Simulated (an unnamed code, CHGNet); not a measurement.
**Rutile MgH2, cohesive energy**

Reference value: 2.26 ± 0.003 eV/atom (measured, 0 K, zero-point energy not removed; as tabulated in Pozzo and Alfè (2008), arXiv:0801.2865).

Problem. What do CHGNet-r²SCAN, LDA, BLYP, PBE, revPBE, RPBE, PBEsol-D3(BJ), rVV10, r²SCAN+rVV10, HSE06, PBE0, Hartree–Fock give, and how far is each from the reference?

Solution. 
```csv
level (code),value (eV/atom),cell (Å³/atom),difference (eV/atom)
CHGNet-r²SCAN,2.56,10.02,+0.30
LDA (unnamed code),2.53,9.72,+0.27
BLYP (unnamed code),2.10,10.37,-0.16
PBE (unnamed code),2.19,10.25,-0.07
revPBE (unnamed code),2.10,10.52,-0.16
RPBE (unnamed code),2.09,10.59,-0.17
PBEsol-D3(BJ) (unnamed code),2.43,9.69,+0.17
rVV10 (unnamed code),2.27,10.14,+0.01
r²SCAN+rVV10 (unnamed code),2.44,9.98,+0.18
HSE06 (unnamed code),2.24,10.06,-0.02
PBE0 (unnamed code),2.24,10.06,-0.02
Hartree–Fock (unnamed code),1.80,10.54,-0.46
```

Leaving aside CHGNet-r²SCAN (doubt noted below): Once the reference is moved by up to 0.10 eV/atom (a margin picked here for doubts on the reference and the settings; zero-point motion is not covered by it) and values within 0.03 eV/atom count as equal, the nearest can be rVV10 (+0.01 eV/atom), HSE06 (-0.02 eV/atom), PBE0 (-0.02 eV/atom), PBE (-0.07 eV/atom), BLYP (-0.16 eV/atom), revPBE (-0.16 eV/atom), PBEsol-D3(BJ) (+0.17 eV/atom) or r²SCAN+rVV10 (+0.18 eV/atom). By the same margin the farthest can be Hartree–Fock (-0.46 eV/atom) or LDA (+0.27 eV/atom).

Free atoms are spin-polarised, in the lowest state found; at levels without +SOC their spin–orbit coupling is left out. The reference isn't brought to a static lattice, while the calculations are for one, so the differences are not the levels' errors alone. Zero-point motion is large in a hydride of light atoms and lowers the measured cohesive energy. Taking it out would raise the reference, possibly by more than the margin above: levels that now seem to match would then bind too weakly, LDA would come closer and Hartree–Fock would be the farthest.  CHGNet-r²SCAN: free atoms can lie outside what these potentials were trained on. Each level is taken at its own relaxed cell. Cutoffs and k meshes differ between the levels. The unnamed code's density-functional and Hartree–Fock values are scalar-relativistic unless marked +SOC, with PAW data made under PBE.

Machine-learned potentials (CHGNet-r²SCAN) are trained on DFT data: a solid inside that data is no test of them.

Differences are worked out from the printed values.

The unnamed code is an electronic-structure program.
